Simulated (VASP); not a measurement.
KTaO3: band gap against strain

KTaO3 (cubic perovskite, Pm-3m, 12.425 Å³/atom and stress up to 0.28 GPa in the relaxed cell, cube axes along x, y and z) under an equal strain ε along all three axes. LDA in VASP (plane waves, PAW), 600 eV, 8×8×8 Γ-centred mesh, Gaussian smearing 0.05 eV; ions are relaxed, or left where forces stay under 0.02 eV/Å, within the symmetry of each cell. Gaps are the smallest on the run's k-mesh, which can miss an edge that lies off it, without spin-orbit coupling; in all rows the valence edge lies at about 1.4 Å⁻¹ from Γ and the conduction edge at Γ.

Here s stands for strain and Eg for gap.

```
strain (%)  gap (eV)
----------  --------
-3.00              ?
-1.50           2.15
-1.00           2.12
-0.50           2.09
0.00            2.06
0.50            2.03
1.00            2.00
1.50            1.97
```

The 7 complete rows are fitted with a straight line, Eg against s. Means: s 0, Eg 2.060. About the means, the sum of products is -0.42000 and the sum of squares of s is 7.0000; the slope is their ratio. Least squares gives Eg = 2.060 - 0.0600·s. Residuals (row less fit): 0.000, 0.000, 0.000, 0.000, 0.000, 0.000, 0.000; standard error 0.000 (degrees of freedom: 5). Over these rows the gap moves by about -6.0 eV per unit strain, or -2.0 eV per unit of ln V.

Predict the withheld Eg at s = -3.00 from the fit, and compare with the calculation.

Eg = 2.060 - 0.0600 × (-3.0) = 2.240 eV. The calculation gives 2.23 eV, 0.010 eV below the prediction (3.8 % of the range of Eg with this row included, and no more than the last printed digit of the gaps). The row lies outside the fitted rows, so this is an extrapolation. The scatter of the fitted rows lies at the last printed digit.

The primitive cell can neither tilt nor turn polar against its symmetry, as such crystals can under strain. Other structures, which can take over under pressure, weren't tried. Spin-orbit coupling is left out, which can shift this property for KTaO3. Rows are the converged runs of the series near zero and its far end; series whose fitted rows scatter by over a few per cent of the range, as at a crossing or softening among them, aren't shown in this form, nor equations of state whose B0' disagrees with the runs' pressures. Most that stay on the fit to the last digits aren't either.
